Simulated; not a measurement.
# TiO2: O → Cl

Start from TiO2 in the anatase structure (space group I4_1/amd, No. 141; a = 3.770 Å, c = 9.552 Å).

It is then changed as follows: Cl takes the place of O on all its sites; the structure is relaxed again.

Computed with PBEsol, without spin-orbit coupling. Γ-centred 14×14×14 mesh, Fermi–Dirac width 0.05 eV, for the changed cell.

The lattice parameter a goes up by 106.0 pm to 483.0 pm and the c/a ratio decreases by 0.579, from 2.534 to 1.955. The space group is still I4_1/amd (No. 141) and the shortest interatomic distance grows by 48.9 pm to 241.7 pm. The band gap changes from 2.11 eV to zero.

Final structure:

```xyz
6
Lattice="-2.4148 2.4148 4.7205 2.4148 -2.4148 4.7205 2.4148 2.4148 -4.7205" Properties=species:S:1:pos:R:3 pbc="T T T"
Ti     0.0000     2.4148     2.3603
Ti     0.0000     0.0000     0.0000
Cl     2.4148     0.0000     0.0940
Cl     0.0000     0.0000     6.9868
Cl     2.4148     0.0000     4.6265
Cl     0.0000     0.0000     2.4543
```

Whether these cells are dynamically stable was not tested. As relaxed here, TiCl2 is a hypothetical phase, not in the database extracts checked. Starting moments died away, wholly or in part, for O → Cl; another magnetic solution may exist. No Hubbard U is applied, and correlation can decide whether such a compound is a metal. The base started in C2/c and relaxed to I4_1/amd at this level. The final runs are not spin-polarised. TiCl2 changed shape or symmetry markedly on relaxing and may have left the parent's structure type. TiCl2 has a high density of states at the Fermi level and may be magnetic at this level.
